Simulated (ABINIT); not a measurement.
**ABINIT run on HfSO (P2_13, 12 atoms in the cell): self-consistent single point**

Level of theory: PBEsol, norm-conserving pseudopotentials (PseudoDojo nc-sr-04 PBEsol standard) (plane waves; ABINIT).

Input:

```
# HfSO, PseudoDojo nc-sr-04 PBEsol standard
pp_dirpath "./"
pseudos "Hf.upf, S.upf, O.upf"
acell 5.6596600000 5.6596600000 5.6596600000 Angstrom
rprim
         1.0000000000    0.0000000000    0.0000000000
         0.0000000000    1.0000000000    0.0000000000
         0.0000000000    0.0000000000    1.0000000000
natom 12
ntypat 3
znucl 72 16 8
typat 1 1 1 1 2 2 2 2 3 3 3 3
xcart
         3.8459087598    4.6435812402    1.0160787598
         4.6435812402    1.0160787598    3.8459087598
         1.0160787598    3.8459087598    4.6435812402
         1.8137512402    1.8137512402    1.8137512402
         5.1977751474    2.3679451474    0.4618848526
         3.2917148526    3.2917148526    3.2917148526
         2.3679451474    0.4618848526    5.1977751474
         0.4618848526    5.1977751474    2.3679451474
         2.2915397374    3.3681202626    0.5382902626
         0.5382902626    2.2915397374    3.3681202626
         5.1213697374    5.1213697374    5.1213697374
         3.3681202626    0.5382902626    2.2915397374
      Angstrom
ecut 42
occopt 1
nband 50
kptopt 1
ngkpt 3 3 3
nshiftk 1
shiftk 0 0 0
nstep 50
tolvrs 1.0e-10
diemac 6
prtwf 0
prtden 0
enunit 1
```

Log, with long lists cut:

```
 Symmetries : space group P2_1 3 (#198); Bravais cP (primitive cubic)

 -outvars: echo values of preprocessed input variables --------
            acell      1.0695207405E+01  1.0695207405E+01  1.0695207405E+01 Bohr
           diemac      6.00000000E+00
             ecut      4.20000000E+01 Hartree
           enunit           1
              ixc     -116133
         kptrlatt        3    0    0      0    3    0      0    0    3
          kptrlen      3.20856222E+01
            natom          12
            nband          50
            ngfft          64      64      64
             nkpt           4
            nstep          50
             nsym          12
           ntypat           3
          spgroup         198
           tolvrs      1.00000000E-10
            typat      1  1  1  1  2  2  2  2  3  3  3  3
             xred      6.7953000000E-01  8.2047000000E-01  1.7953000000E-01
                       8.2047000000E-01  1.7953000000E-01  6.7953000000E-01
                       1.7953000000E-01  6.7953000000E-01  8.2047000000E-01
                       3.2047000000E-01  3.2047000000E-01  3.2047000000E-01
                       9.1839000000E-01  4.1839000000E-01  8.1610000000E-02
                       5.8161000000E-01  5.8161000000E-01  5.8161000000E-01
                       4.1839000000E-01  8.1610000000E-02  9.1839000000E-01
                       8.1610000000E-02  9.1839000000E-01  4.1839000000E-01
                       4.0489000000E-01  5.9511000000E-01  9.5110000000E-02
                       9.5110000000E-02  4.0489000000E-01  5.9511000000E-01
                       9.0489000000E-01  9.0489000000E-01  9.0489000000E-01
                       5.9511000000E-01  9.5110000000E-02  4.0489000000E-01
            znucl       72.00000   16.00000    8.00000

== DATASET  1 ==================================================================

 Real(R)+Recip(G) space primitive vectors, cartesian coordinates (Bohr,Bohr^-1):
 R(1)= 10.6952074  0.0000000  0.0000000  G(1)=  0.0934998  0.0000000  0.0000000
 R(2)=  0.0000000 10.6952074  0.0000000  G(2)=  0.0000000  0.0934998  0.0000000
 R(3)=  0.0000000  0.0000000 10.6952074  G(3)=  0.0000000  0.0000000  0.0934998
 Unit cell volume ucvol=  1.2233976E+03 bohr^3
 Angles (23,13,12)=  9.00000000E+01  9.00000000E+01  9.00000000E+01 degrees

 getcut: wavevector=  0.0000  0.0000  0.0000  ngfft=  64  64  64
         ecut(hartree)=     42.000   => boxcut(ratio)=   2.05117

12 -116133 3 -1 1656                          pspcod,pspxc,lmax,lloc,mmax
     nproj     2     2     2     2

12 -116133 2 -1 1146                          pspcod,pspxc,lmax,lloc,mmax
     nproj     2     2     2     0

12 -116133 2 -1 936                           pspcod,pspxc,lmax,lloc,mmax
     nproj     2     2     1     0

   1.41843168E+04                                ecore*ucvol(ha*bohr**3)

_setup2: Arith. and geom. avg. npw (full set) are   15914.704   15914.698

--- !BeginCycle
solver: {iscf: 7, nstep: 50, nline: 4, wfoptalg: 0, }
tolerances: {tolvrs: 1.00E-10, }
...

     iter   Etot(hartree)      deltaE(h)  residm     vres2
 ETOT  1  -335.44165695290    -3.354E+02 1.159E-01 2.131E+03
 ETOT  2  -335.11603524940     3.256E-01 3.866E-02 4.363E+03
 ETOT  3  -336.29074065632    -1.175E+00 6.035E-03 3.271E+02
 ETOT  4  -336.35768705540    -6.695E-02 2.817E-03 5.209E+01
 ETOT  5  -336.36619808132    -8.511E-03 1.276E-03 8.620E+00
 ETOT  6  -336.36815380556    -1.956E-03 5.060E-04 6.350E-02
   [... 3 lines left out ...]
 ETOT 10  -336.36817519248    -9.813E-09 1.074E-04 2.188E-06
 ETOT 11  -336.36817519269    -2.121E-10 1.809E-04 3.569E-07
 ETOT 12  -336.36817519276    -7.026E-11 6.351E-05 6.010E-09
 ETOT 13  -336.36817519277    -4.263E-12 1.062E-04 1.086E-09
 ETOT 14  -336.36817519277    -6.821E-13 3.714E-05 7.144E-11

 At SCF step   14       vres2   =  7.14E-11 < tolvrs=  1.00E-10 =>converged.

 Cartesian components of stress tensor (hartree/bohr^3)
  sigma(1 1)=  7.64117719E-05  sigma(3 2)=  0.00000000E+00
  sigma(2 2)=  7.64117719E-05  sigma(3 1)=  0.00000000E+00
  sigma(3 3)=  7.64117719E-05  sigma(2 1)=  0.00000000E+00

 ----iterations are completed or convergence reached----

 reduced coordinates (array xred) for   12 atoms
       0.679530000000      0.820470000000      0.179530000000
       0.820470000000      0.179530000000      0.679530000000
       0.179530000000      0.679530000000      0.820470000000
       0.320470000000      0.320470000000      0.320470000000
       0.918390000000      0.418390000000      0.081610000000
       0.581610000000      0.581610000000      0.581610000000
       0.418390000000      0.081610000000      0.918390000000
       0.081610000000      0.918390000000      0.418390000000
       0.404890000000      0.595110000000      0.095110000000
       0.095110000000      0.404890000000      0.595110000000
       0.904890000000      0.904890000000      0.904890000000
       0.595110000000      0.095110000000      0.404890000000
 cartesian forces (eV/Angstrom) at end:
    1     -0.02675298759956     0.02675298759956    -0.02675298759956
    2      0.02675298759956    -0.02675298759956    -0.02675298759956
    3     -0.02675298759956    -0.02675298759956     0.02675298759956
    4      0.02675298759956     0.02675298759956     0.02675298759956
    5     -0.01286012679275    -0.01286012679275     0.01286012679275
    6      0.01286012679275     0.01286012679275     0.01286012679275
    7     -0.01286012679275     0.01286012679275    -0.01286012679275
    8      0.01286012679275    -0.01286012679275    -0.01286012679275
    9     -0.00012325359960     0.00012325359960     0.00012325359960
   10      0.00012325359960    -0.00012325359960     0.00012325359960
   11     -0.00012325359960    -0.00012325359960    -0.00012325359960
   12      0.00012325359960     0.00012325359960    -0.00012325359960
 frms,max,avg= 1.7137876E-02 2.6752988E-02   0.000E+00  0.000E+00  0.000E+00 e/A
 length scales= 10.695207405248 10.695207405248 10.695207405248 bohr
              =  5.659660000000  5.659660000000  5.659660000000 angstroms
 Fermi (or HOMO) energy (eV) =   7.03062   Average Vxc (eV)= -11.51223
 Eigenvalues (   eV  ) for nkpt=   4  k points:
 kpt#   1, nband= 50, wtk=  0.03704, kpt=  0.0000  0.0000  0.0000 (reduced coord)
 -54.56748  -54.55717  -54.55717  -54.55717  -23.46436  -23.46436  -23.46436  -23.24388
 -23.24388  -23.24388  -23.23650  -23.23650  -23.14901  -23.14901  -23.14901  -23.14481
 -11.18780  -10.40620  -10.40620  -10.40620   -4.90773   -4.06665   -4.06665   -4.06665
   1.07695    1.07695    1.07695    1.80418    1.80418    1.80418    2.75456    2.75456
   3.28710    3.28710    3.28710    4.26151    5.06397    5.06397    5.06397    5.24274
   5.24274    5.24274    5.34168    5.34168    6.36752    7.03062    7.03062    7.03062
  10.72168   10.76003
 prteigrs : prtvol=0 or 1, do not print more k-points.

--- !EnergyTerms
comment             : Components of total free energy in Hartree
kinetic             :  1.17505376020953E+02
hartree             :  5.95962147460446E+01
xc                  : -8.59523328088015E+01
Ewald energy        : -2.36032442212891E+02
psp_core            :  1.15942000558024E+01
local_psp           : -2.09316187534204E+02
non_local_psp       :  6.23699654032784E+00
total_energy        : -3.36368175192769E+02
total_energy_eV     : -9.15304353345816E+03
band_energy         : -3.38856049392007E+01
...

-Cartesian components of stress tensor (GPa)         [Pressure= -2.2481E+00 GPa]
- sigma(1 1)=  2.24811157E+00  sigma(3 2)=  0.00000000E+00
- sigma(2 2)=  2.24811157E+00  sigma(3 1)=  0.00000000E+00
- sigma(3 3)=  2.24811157E+00  sigma(2 1)=  0.00000000E+00

 Calculation completed.
```

The run converged in 14 iterations.

The starting cell comes from a database of computed structures (which also holds hypothetical and non-ambient phases and stackings), without a prior relaxation at this level.

Cost on one core of a shared machine: roughly 5 min.
